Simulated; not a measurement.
## Pressure series in SrCl2

The parent structure is SrCl2 in the fluorite structure (space group Fm-3m, No. 225).

Space group Fm-3m (No. 225); a = 6.908 Å, b = 6.908 Å, c = 6.908 Å, α = 90.00°, β = 90.00°, γ = 90.00°

```tsv
atom	site	symmetry	x	y	z
Sr	4a	m-3m	0.0000	0.0000	0.0000
Cl	8c	-43m	0.2500	0.2500	0.2500
```
(The calculation used a cell of 3 atoms; values per cell refer to that cell.)

Cell and atoms are relaxed at each pressure.

Calculations: PBEsol, without spin-orbit coupling.

```tsv
pressure (GPa)	volume per atom (Å³/atom)
-2	29.165
-1	28.247
0	27.469
0.3	27.253
0.7	26.991
1.5	?
3	25.677
5	24.765
7.5	23.822
```

### Question
Fit the third-order Birch–Murnaghan form P(V) = (3B₀/2)[(V₀/V)^(7/3) − (V₀/V)^(5/3)]·[1 + (3/4)(B₀′ − 4)((V₀/V)^(2/3) − 1)] (squares taken in P) to the rows shown and predict the withheld row.

### Answer
Least squares on the printed values gives V₀ = 27.469 Å³/atom, B₀ = 38.2 GPa, B₀′ = 4.5; this predicts 26.492 Å³/atom, and the run gives 26.495 Å³/atom, 0.003 higher.

Load acts through the strain it causes; cell and atoms are relaxed under it. Whether these cells are dynamically stable was not tested. Competing high-pressure phases were not computed.
